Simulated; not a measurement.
The reference is HfS$_{2}$ in the CdI2 type structure (space group P-3m1, No. 164; a = 3.6057 Å, c = 5.7676 Å; layered, stacked along the Cartesian z axis).

Structures relaxed with Kohn–Sham DFT with the PBE-D3(BJ) functional, run with PAW and 420 eV plane waves, spin-orbit coupling left out.

Base:

Simulated powder pattern, Co Kα, λ = 1.79026 Å (kinematic, ideal powder, no thermal factors, no anomalous dispersion; the 8 strongest lines at most, above 2 %, up to 2θ = 90°):

| 2θ (°) | I/Imax (%) | hkl |
|---|---|---|
| 17.86 | 90 | (001) |
| 33.32 | 41 | (100) |
| 38.05 | 100 | (011) |
| 49.99 | 60 | (102) |
| 59.54 | 24 | (110) |
| 62.69 | 22 | (111) |
| 66.29 | 21 | (103) |
| 72.88 | 16 | (201) |

One thing is altered: every Hf is replaced by Ta, then cell and atoms are relaxed.

Task: How do the reflections move or split?

Result: 
Simulated powder pattern, Co Kα, λ = 1.79026 Å (kinematic, ideal powder, no thermal factors, no anomalous dispersion; the 8 strongest lines at most, above 2 %, up to 2θ = 90°):

| 2θ (°) | d (Å) | I/Imax (%) | hkl |
|---|---|---|---|
| 17.80 | 5.786 | 97 | (001) |
| 36.18 | 2.883 | 39 | (100) |
| 40.60 | 2.580 | 100 | (011) |
| 52.00 | 2.042 | 61 | (102) |
| 65.07 | 1.664 | 21 | (110) |
| 67.90 | 1.603 | 20 | (103) |
| 68.06 | 1.600 | 19 | (111) |
| 79.58 | 1.399 | 16 | (201) |

The indices refer to each structure's own conventional cell; one index is shown for lines that coincide.

No phonon test of stability was made. All final runs are without spin polarisation. An odd electron count without spin: TaS2.
